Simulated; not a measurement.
# How far PBE-D3(BJ) and PBEsol-D3(BJ) part for Na2S, Na → Rb

Start from Na2S in the anti-CdI2 type structure (space group P-3m1, No. 164; a = 4.339 Å, c = 4.181 Å).

(Cell as relaxed with PBE-D3(BJ).)

Levels (PAW): PBE-D3(BJ) (420 eV, spin-orbit coupling left out); PBEsol-D3(BJ) (420 eV, without spin-orbit coupling).

Each level relaxes its own structure.

| base | PBE-D3(BJ) | PBEsol-D3(BJ) |
|---|---|---|
| volume per atom | 22.72 Å³ | 21.66 Å³ |
| lattice parameter a | 8.199 bohr | 8.119 bohr |
| band gap | 1.34 eV | 1.30 eV |

Modification: every Na is replaced by Rb; the structure is relaxed again.

| quantity | PBE-D3(BJ) | PBEsol-D3(BJ) |
|---|---|---|
| shift of the gap caused by the change | +0.27 eV | ? |
| smallest direct gap | 1.99 eV | ? |
| band gap | 1.61 eV | ? |

Task: What does PBEsol-D3(BJ) give?

Result: 
- shift of the gap caused by the change, PBEsol-D3(BJ): +0.49 eV
- smallest direct gap, PBEsol-D3(BJ): 2.27 eV
- band gap, PBEsol-D3(BJ): 1.79 eV

PBE-D3(BJ)'s shift of the gap caused by the change lies 0.22 eV below PBEsol-D3(BJ)'s; PBE-D3(BJ)'s smallest direct gap lies 0.28 eV below PBEsol-D3(BJ)'s; PBE-D3(BJ)'s band gap lies 0.18 eV below PBEsol-D3(BJ)'s. Neither level is exact; PBEsol-D3(BJ) is the comparison here, not a measurement.

Swap products start from the parent's structure and symmetry; they can be hypothetical, and stability was not tested. The base is a generated model structure; Na2S need not exist in this form.
